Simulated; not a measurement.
# P-6m2 Ti2InB2, response to strain

Base system: Ti2InB2 (space group P-6m2, No. 187; a = 3.056 Å, c = 7.829 Å; a known, synthesised layered boride, with the cell as relaxed here). Axes: x lies along a and z along c of the hexagonal cell.

Strains are applied to the cell and any free atomic positions relax; under biaxial strain the out-of-plane vector relaxes too.

Method: Kohn–Sham DFT with the PBEsol functional, run with PAW and 420 eV plane waves, no spin-orbit coupling.

Notes on the quantities. pressure: mean of the normal stresses, compression positive.

```csv
case,pressure,shortest interatomic distance,space group
base,0.0 GPa,1.764 Å,P-6m2 (No. 187)
"biaxial strain −2.73 %, plane normal [001], relaxed out of plane",8.4 GPa,1.716 Å,P-6m2 (No. 187)
"biaxial strain +1.35 %, plane normal [001], relaxed out of plane",-3.5 GPa,1.788 Å,P-6m2 (No. 187)
"biaxial strain +1.63 %, plane normal [001], relaxed out of plane",(withheld),(withheld),P-6m2 (No. 187)
tensor shear ε_xz = +2.27 %,0.3 GPa,1.764 Å,C2 (No. 5)
```

Question: Complete the table.

Answer: 
- biaxial strain +1.63 %, plane normal [001], relaxed out of plane, pressure: -4.1 GPa
- biaxial strain +1.63 %, plane normal [001], relaxed out of plane, shortest interatomic distance: 1.793 Å

Without a gap, meshes like the base's 17×17×6 leave anisotropic stresses uncertain by several tenths of a GPa, and small strain energies with them. No phonon test of stability was made. The final runs are not spin-polarised. An odd electron count without spin: Ti2InB2.
